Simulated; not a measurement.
Start of a relaxation of fcc Pt (1 1 1) on corundum (0 0 1) (film strained to the substrate, faces as cut), prepared with a machine-learned potential:

```xyz
42
Lattice="4.8088 0.0000 0.0027 -2.4044 4.1645 -0.0014 -1.3889 -0.3473 24.5461" Properties=species:S:1:pos:R:3 pbc="T T T"
Al     0.0116     0.0157     3.2745
Al     2.4181     1.4069     1.7913
Al     0.0126     2.7926     2.9991
Al     2.4120     1.3973     5.1434
O      3.2987    -0.0343     2.1374
O      0.7296     1.3635     2.1355
O      1.5027     2.7883     4.2819
O     -0.7388     4.0797     4.2818
O     -0.7372     1.4946     4.2810
O     -1.5835     2.8901     2.1344
Al     2.4086     1.3939     7.8271
Al     0.0065     2.7835     5.6286
Al     0.0049     0.0057     7.3099
Al     0.0026     2.7833     9.5063
O      0.9393     1.3986     6.4769
O     -1.6599     2.6658     6.4759
O      1.4739     0.0018     8.6563
O     -0.7280     1.2819     8.6561
O      1.6683     2.8995     8.6570
O      3.1419     0.1190     6.4786
Al    -0.0009     2.7933    12.1362
Al     0.0017     0.0091     9.9952
Al     2.4038     1.4040    11.8615
Al    -0.0041     0.0199    13.3636
O     -1.4912     2.7843    10.8489
O      3.1488    -0.0831    10.8529
O     -0.8834     1.4595    12.9992
O      1.5966     2.7007    13.0000
O      1.6847     0.0613    13.0028
O      0.7488     1.4959    10.8517
Pt     1.6290     2.0431    16.3870
Pt    -0.7776     3.4301    16.3713
Pt    -0.7661     0.6444    16.2995
Pt    -1.5814     2.0567    18.6554
Pt     0.8213     3.4605    18.6583
Pt     0.8084     0.6742    18.6596
Pt     0.0101     2.0642    20.9891
Pt    -2.4032     3.4460    20.9881
Pt     2.4052     0.6805    20.9906
Pt     1.5878     2.0335    23.3333
Pt    -0.8145     3.4317    23.2753
Pt    -0.8095     0.6546    23.2723
```

Level of theory: PBE (plane waves to 420 eV, PAW). Spin–orbit coupling is left out; the runs are not spin-polarised. Its k-point mesh 6×6×1, Fermi–Dirac width 0.05 eV.

Held fixed: cell quantities a, b, gamma; free forces relaxed under 0.04 eV/Å.

Q: What does it relax into, and how much energy is released?

A: The energy falls by 1.412 eV, and the end has space group P1.

```xyz
42
Lattice="4.8025 -0.0020 -0.2455 -2.4029 4.1650 0.0559 -2.6532 -0.7407 23.5848" Properties=species:S:1:pos:R:3 pbc="T T T"
Al    -0.7288    -0.3009     2.9849
Al     1.5854     1.0615     1.1762
Al    -0.7450     2.4707     2.6692
Al     1.7654     1.1155     4.6841
O      2.4818    -0.3719     1.6380
O     -0.0697     1.0315     1.7492
O      0.8062     2.4988     3.8387
O     -1.4318     3.7778     3.9320
O     -1.4174     1.1963     3.9730
O     -2.3837     2.5431     1.8466
Al     1.9031     1.1583     7.3650
Al    -0.6099     2.5130     5.2851
Al    -0.5246    -0.2366     7.0009
Al    -0.4146     2.5741     9.1361
O      0.3640     1.1390     6.0804
O     -2.2342     2.4117     6.1928
O      1.0126    -0.2221     8.2539
O     -1.1864     1.0615     8.3461
O      1.2047     2.6766     8.1986
O      2.5672    -0.1381     5.9888
Al    -0.2771     2.6151    11.7480
Al    -0.3868    -0.1937     9.6825
Al     2.1084     1.2239    11.3785
Al    -0.2084    -0.1423    13.2012
O     -1.8277     2.5850    10.5514
O      2.7884    -0.2737    10.3606
O     -1.0978     1.2822    12.6968
O      1.3685     2.5525    12.5334
O      1.4399    -0.1104    12.5968
O      0.4090     1.3107    10.4572
Pt     1.5359     2.7161    15.2303
Pt    -0.8363     4.1432    15.2897
Pt    -0.8573     1.3733    15.3430
Pt    -1.8642     2.1830    17.8050
Pt     0.5293     3.5704    17.6474
Pt     0.5315     0.7875    17.6588
Pt    -0.5108     1.5780    20.0778
Pt    -2.9138     2.9801    20.1976
Pt     1.8965     0.1992    19.9737
Pt    -0.3478     1.6994    22.6509
Pt    -2.7435     3.0043    22.7660
Pt    -2.8227     0.2663    22.8019
```
